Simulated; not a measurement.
Take SnO2 in the rutile structure (space group P4_2/mnm, No. 136; a = 4.769 Å, c = 3.212 Å) as the base. Axes: x, y, z lie along a, b, c of the conventional cell.

Level of theory: Kohn–Sham DFT with the PBEsol functional, run with PAW and 420 eV plane waves, spin-orbit coupling left out.

Base values:

```
Quantity                          Value
-----------------------------  --------
Band gap                        0.92 eV
Shortest interatomic distance  206.6 pm
```

The change: the symmetric strain tensor [0.0050 0.0036 0.0078; 0.0036 0.0155 -0.0008; 0.0078 -0.0008 -0.0350], atoms relaxed at fixed cell.

Q: Predict the new band gap, stress, shortest interatomic distance and energy relative to the base.

A: The band gap goes up by 0.29 eV, from 0.92 eV to 1.21 eV; the stress (xx, yy, zz, yz, xz, xy; compression positive) amounts to (1.43, 0.81, 12.38, 0.14, -1.30, -1.43) GPa; the shortest interatomic distance decreases by 3.2 pm to 203.4 pm; the energy increases by 17 meV/atom.

No phonon test of stability was made.
